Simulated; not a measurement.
Reference: BaTiO3 (Pm-3m), PBEsol, rigid bands (plane waves, PAW, scalar-relativistic); axes and stresses refer to this cell.

```
BaTiO3
1.0
    3.96987     0.00000     0.00000
    0.00000     3.96987     0.00000
    0.00000     0.00000     3.96987
Ba Ti O
1 1 3
Cartesian
  1.98493   1.98493   1.98493
  0.00000   0.00000   0.00000
  1.98493   0.00000   0.00000
  0.00000   1.98493   0.00000
  0.00000   0.00000   1.98493
```

The Seebeck coefficient, p-type 1e19 cm⁻³ is 547 μV/K. The Seebeck coefficient, n-type 1e19 cm⁻³ comes out as -408 μV/K. The hole conductivity mass is 1.91 mₑ.

Change: spin-orbit coupling switched on. What happens to Seebeck coefficient, p-type 1e19 cm⁻³, Seebeck coefficient, n-type 1e19 cm⁻³, hole conductivity mass?

Seebeck coefficient, p-type 1e19 cm⁻³ moves little, to 549 μV/K; Seebeck coefficient, n-type 1e19 cm⁻³ moves little, to -405 μV/K; hole conductivity mass moves little, to 1.87 mₑ.

Masses are for dilute carriers at 300 K, harmonic means over directions unless an axis is named. Seebeck coefficients are for the stated density at 300 K, with one relaxation time for all states and whether or not that doping can be reached. Spin-orbit coupling is left out unless a row names it. 

BaTiO3 (Pm-3m) is not the form stable at room temperature and pressure; it is a metastable, high-pressure, high- or low-temperature or hypothetical form.
